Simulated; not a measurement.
SnO$_{2}$ under load (space group P4_2/mnm), the program with r2SCAN, rigid bands. Condition of this run: hydrostatic pressure of -4 GPa (compression positive) (the target of the relaxation). Band gap 1.45 eV, N_c = 2.25e18 cm⁻³ and N_v = 5.04e19 cm⁻³ at 300 K, conductivity masses along y (a = (4.81, 0.00, 0.00) Å; b = (0.00, 4.81, 0.00) Å; c = (0.00, 0.00, 3.22) Å) of 0.222 mₑ (electrons) and 1.49 mₑ (holes). Take k_BT = 0.02585 eV.

Task: What built-in voltage has an abrupt junction with N_A = 1e17 and N_D = 1e17 cm⁻³, all dopants ionised?

Result: V_bi = E_g/e − (k_BT/e) ln(N_c N_v/(N_A N_D)) = 1.45 − 0.02585 × 9.34 = 1.21 V, for the computed gap.

Task: Find the intrinsic carrier density and the intrinsic Fermi level.

Result: n_i = √(N_c N_v) exp(−E_g/2k_BT) = 1.06e19 × exp(−28.04) = 7.0e6 cm⁻³. The level lies (k_BT/2) ln(N_v/N_c) = 40 meV from mid-gap (positive towards the conduction band). Each 0.1 eV added to the gap lowers n_i by a factor of 6.9.

Task: What thermal injection velocity √(2k_BT/πm) limits a ballistic channel along the direction named?

Result: 1.14e7 cm/s for electrons and 4.41e6 cm/s for holes, a ratio of √(m_h/m_e) = 2.59, for dilute carriers.

Rigid bands with the computed gap; masses take one relaxation time for all states. Spin-orbit coupling is left out; where it splits the top of the valence band, N_v and the p-type Seebeck coefficient come out somewhat high without it. Geometry: cell and atoms relaxed with PBEsol.
